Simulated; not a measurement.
Input:

```xyz
4
Lattice="3.4939 0.0000 0.0000 -1.7470 3.0258 0.0000 0.0000 0.0000 4.1941" Properties=species:S:1:pos:R:3 pbc="T T T"
Mg     1.7470     1.0086     3.1455
Mg     0.0000     2.0172     1.0485
O      1.7470     1.0086     1.0485
O      0.0000     2.0172     3.1455
```

No spin polarisation.

Hole doping at 2.0×10^22 cm⁻³ (0.887 per cell), with a uniform compensating background at fixed cell and a 300 K Fermi–Dirac width.

Calculations: PBEsol (PAW; 420 eV plane waves; no spin-orbit coupling). Γ-centred 19×19×14 mesh, Fermi–Dirac width 0.0259 eV.

Predict the Fermi level from band edge, gap between the host's bands and gap character.

The Fermi level relative to the doped band's edge (positive inside the band; to 0.05 eV) is +0.40 eV and the gap between the host's bands comes out as 4.53 eV. The gap character is direct at Γ.

Carriers are added with a uniform compensating background; total energy and stress of such cells depend on the potential's zero and are not compared; many-body gap narrowing is missing at this level. No phonon test of stability was made. The cell was made from MgO (space group P6_3/mmc, No. 194; a cell from a computed database, its experimental status unchecked) by this change: holes 2.0×10^22 cm⁻³. This is not the structure that MgO has at room temperature and ambient pressure.
